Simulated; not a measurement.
## One base run on TiSe (R-3m, 8 atoms in the cell) and variants with one or two settings moved

```xyz
8
Lattice="1.7948 1.0363 12.8625 -1.7948 1.0363 12.8625 0.0000 -2.0725 12.8625" Properties=species:S:1:pos:R:3 pbc="T T T"
Ti     0.0000     0.0000     0.0000
Ti     0.0000     0.0000    19.2938
Ti     0.0000     0.0000    35.2832
Ti     0.0000     0.0000     3.3044
Se     0.0000     0.0000    30.5821
Se     0.0000     0.0000     8.0055
Se     0.0000     0.0000    24.0853
Se     0.0000     0.0000    14.5023
```

Base run A: PBEsol, PAW files made with PBE, self-consistent single point.

Its settings: basis.ecutwfc = 30.9 Ry; kpoints.mp_grid.grid = 6 6 6; hamiltonian.xc = pbesol; hamiltonian.pseudopotentials = {kind: paw} (the program's default PAW files); scf.occupations.method = cold; scf.occupations.width = 0.01 Ry.

The starting cell comes from a database of computed structures (which also holds hypothetical and non-ambient phases and stackings), without a prior relaxation at this level. Spin polarisation is off, so a magnetic state, if there is one, cannot be reached. In the base run, with a pressure of about -6 GPa the cell is away from its equilibrium volume at this level. The program's pressure includes its estimate of the finite-basis (Pulay) stress.

ΔF is the free energy per atom less that of run A. A dash stands where there is no value to compare (another energy zero or no entropy term, no result, no spin, no clean gap, or a mesh too coarse for one). Total energies depend on the potentials, the functional and any Hubbard or dispersion term, so they are compared only between runs that share all of them.

Run A gave: pressure (GPa) -5.84; largest force (eV/Å) 0.105; k-points 32; valence electrons 112.

Runs:
- B: hamiltonian.hubbard.sites: default → [{species: Ti, l: d, u_eff: 5.0}] eV; hamiltonian.hubbard.projectors: default → ortho-atomic [PBEsol+U]
- C: kpoints.mp_grid.grid: 6 6 6 → 4 4 4; scf.occupations.width: 0.01 Ry → 0.022 Ry
- D: 1 x 1 x 2 supercell, mesh divided to match; kpoints.mp_grid.grid: 6 6 6 → 6 6 3
- E: crystal.symmetry.detect: default → false
- F: scf.occupations.method: cold → gaussian; scf.occupations.width: 0.01 Ry → 0.022 Ry
- G: scf.mixing.preconditioner: default (the program chose Kerker) → kerker; scf.mixing.q_tf: default → 0.5
- H: scf.mixing.algorithm: default (the program chose MSR1) → broyden; scf.mixing.beta: default → 0.9

### Question
What does run B change against A?

### Answer
The pressure goes from -5.84 to 2.54 GPa and the largest force goes from 0.105 to 0.310 eV/Å.

### Question
What does run F change against A?

### Answer
The free energy goes down by 23.7 meV/atom, the pressure goes from -5.84 to -5.48 GPa and the largest force goes from 0.105 to 0.128 eV/Å.

```
run  ΔF (meV/atom)  pressure (GPa)  largest force (eV/Å)  k-points  valence electrons
---  -------------  --------------  --------------------  --------  -----------------
A             0.00           -5.84                 0.105        32                112
B                –            2.54                 0.310        32                112
C             1.19           -5.72                 0.083        13                112
D             0.00           -5.84                 0.105        34                224
E             0.00           -5.84                 0.105       112                112
F            -23.7           -5.48                 0.128        32                112
G             0.00           -5.84                 0.104        32                112
H             0.00           -5.84                 0.104        32                112
```

Keys are those of the program.
